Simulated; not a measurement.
Start of a relaxation of zinc blende AlSb, (001) cell, strained to InP -2.0% (held in plane at the lattice of InP strained by -2 %):

```
CELL_PARAMETERS angstrom
      4.13046     0.00000     0.00000
      0.00000     4.13046     0.00000
      0.00000     0.00000     6.49780
ATOMIC_POSITIONS crystal
  Al 0.00000 0.00000 0.00000
  Sb 0.50000 0.00000 0.25000
  Al 0.50000 0.50000 0.50000
  Sb 0.00000 0.50000 0.75000
```

All values below come from PBE (plane waves to 420 eV, PAW). Spin–orbit coupling is left out. Its k-point mesh 8×8×5, Fermi–Dirac width 0.01 eV.

Held fixed: cell quantities a, b, angles; free forces relaxed under 0.01 eV/Å.

**Question.** What does it relax into, and how much energy is released?

**Answer.** The energy falls by 0.005 eV, and the end has space group I-4m2, which the start had and the run cannot lower.

```
CELL_PARAMETERS angstrom
      4.13046     0.00000     0.00000
      0.00000     4.13046     0.00000
      0.00000     0.00000     6.57062
ATOMIC_POSITIONS crystal
  Al 0.00000 0.00000 0.00000
  Sb 0.50000 0.00000 0.25000
  Al 0.50000 0.50000 0.50000
  Sb 0.00000 0.50000 0.75000
```
